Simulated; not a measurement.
Level of theory: PBE (plane waves to 420 eV, PAW).

Planar average of the electrostatic potential across the slab, in eV from the highest filled level, for the (113) surface of silicon, 1 pair of surface atoms bonded, H on a one-bond Si at depth 0.4 Å, Cl on the other 3 dangling bonds (bottom of the slab: built like the top, H on every dangling bond, free):

(z (Å), V (eV)): (3.81, 4.82); (4.11, 4.82); (4.40, 4.82); (4.69, 4.82); (4.99, 4.82); (5.28, 4.81); (5.57, 4.81); (5.87, 4.81); (6.16, 4.81); (6.45, 4.81); (6.75, 4.79); (7.04, 4.76); (7.33, 4.67); (7.63, 4.45); (7.92, 3.87); (8.21, 2.63); (8.51, 1.80); (8.80, 1.08); (9.09, -1.54); (9.39, -4.91); (9.68, -6.54); (9.97, -5.64); (10.27, -3.58); (10.56, -3.13); (10.85, -4.71); (11.15, -6.29); (11.44, -5.95); (11.73, -3.96); (12.03, -2.57); (12.32, -3.21); (12.61, -5.31); (12.91, -6.37); (13.20, -5.30); (13.49, -3.22); (13.79, -2.56); (14.08, -4.00); (14.37, -5.95); (14.67, -6.18); (14.96, -4.45); (15.25, -2.70); (15.55, -2.89); (15.84, -4.86); (16.13, -6.34); (16.43, -5.74); (16.72, -3.65); (17.01, -2.53); (17.31, -3.49); (17.60, -5.59); (17.89, -6.35); (18.19, -5.00); (18.48, -2.98); (18.77, -2.65); (19.07, -4.32); (19.36, -6.12); (19.65, -6.04); (19.95, -4.15); (20.24, -2.62); (20.53, -3.13); (20.83, -5.18); (21.12, -6.42); (21.41, -5.60); (21.71, -3.70); (22.00, -3.21); (22.29, -4.84); (22.59, -6.48); (22.88, -5.90); (23.17, -2.99); (23.47, 0.27); (23.76, 1.48); (24.05, 0.51); (24.35, -0.92); (24.64, -1.36); (24.93, -0.13); (25.23, 2.35); (25.52, 4.49); (25.81, 5.34); (26.11, 5.63); (26.40, 5.73); (26.69, 5.77); (26.99, 5.78); (27.28, 5.79); (27.57, 5.79); (27.87, 5.79); (28.16, 5.79); (28.45, 5.79); (28.75, 5.79); (29.04, 5.79)

Model: 44-atom slab, 16.9 Å thick at the start with caps and adatoms, 4x5x1 mesh, Fermi-Dirac 0.025 eV, dipole correction, 4 atoms held, the rest relaxed; no symmetry held; no spin, no spin-orbit, no U. In PBE it is, or lies within 0.01 eV a 1x1 cell of, the lowest of the 2 structures of its composition computed so far; subsurface sites and larger cells were not tried.

Task: The surface cell has an area of 49.62 Å². What dipole along the normal does the step between the two vacuum levels imply?

Result: the top vacuum level lies 0.98 eV above the bottom one; p = −ε₀ A ΔV (ε₀ = 0.005526 e/(V·Å)) gives -0.27 e·Å a cell.
